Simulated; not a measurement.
Take AlN in the zinc blende structure (space group F-43m, No. 216; a = 4.378 Å) as the base. Axes: x, y, z lie along the cube axes.

Level of theory: DFT with PBEsol, PAW potentials and a 420 eV plane-wave cutoff, no spin-orbit coupling.

Strains are applied to the cell and any free atomic positions relax.

One change was made to it. Results:

```csv
quantity,base,after
shortest interatomic distance,1.896 Å,1.889 Å
electron mass,"0.52 mₑ along k, 0.32 mₑ across (at X)","0.51 mₑ along k, 0.32 mₑ across (at X)"
"pressure (mean of the normal stresses, compression positive)",-0.01 GPa,2.04 GPa
```

Task: Which change produced these results?
A. uniaxial strain ε_zz = −1.00 %
B. uniaxial strain ε_zz = −1.50 %
C. uniaxial strain ε_zz = +2.00 %
D. uniaxial strain ε_zz = +0.50 %
E. uniaxial strain ε_zz = −2.00 %

Result: A, uniaxial strain ε_zz = −1.00 %. For comparison, the electron mass in the other runs: uniaxial strain ε_zz = +0.50 % gives 0.52 mₑ along k, 0.32 mₑ across (at X); uniaxial strain ε_zz = −2.00 % gives 0.50 mₑ along k, 0.33 mₑ across (at X); uniaxial strain ε_zz = +2.00 % gives 0.52 mₑ along k, 0.32 mₑ across (at X); uniaxial strain ε_zz = −1.50 % gives 0.50 mₑ along k, 0.32 mₑ across (at X).

The levels and masses belong to the bands next to the band gap. Effective masses come from finite differences of ±0.01 Å⁻¹. Along k means along the line from Γ to the band edge. Whether these cells are dynamically stable was not tested. This is not the structure that AlN has at room temperature and ambient pressure.
